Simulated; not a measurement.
AlP in the zinc blende type, held in plane at the (110) lattices named and relaxed along the normal. Left out are strains over 5 % and unequal in-plane strains.

Levels used, each named beside its values: PBE (plane waves to 420 eV, PAW); PBE with spin-orbit coupling (plane waves to 420 eV, PAW); HSE06 (plane waves to 420 eV, PAW); HSE06 with spin-orbit coupling (plane waves to 420 eV, PAW). Geometries and values that name no level are of the first. Values not marked SOC have no spin–orbit coupling. HSE06 ran on meshes of its own (5×4×5, 4×3×4); its edges and gaps are taken over the mesh and over extra points off it, mostly where PBE has its edges.

```tsv
in-plane lattice of	in-plane strain (%)	strain along the normal (%)
Si -3 %	-3.640	2.62
Si -2 %	-2.650	withheld
Si -1 %	-1.660	1.12
ZnS	-1.170	0.74
Si	-0.6600	0.45
Si +1 %	0.3300	-0.18
Si +2 %	1.320	-0.74
Si +3 %	2.320	-1.25
BeTe	2.830	-1.51
CuBr	3.900	-1.99
AlAs	4.010	-2.02
```

Question: Fit y = a + b x to the rows shown by least squares, with x the second column and y the third, and predict the withheld row.

Answer: The fit gives a = 0.171 and b = -0.589, with a root-mean-square miss of 0.146 on the rows shown. At x = -2.650 it predicts 1.73; the run gives 1.85, a miss of -0.12.
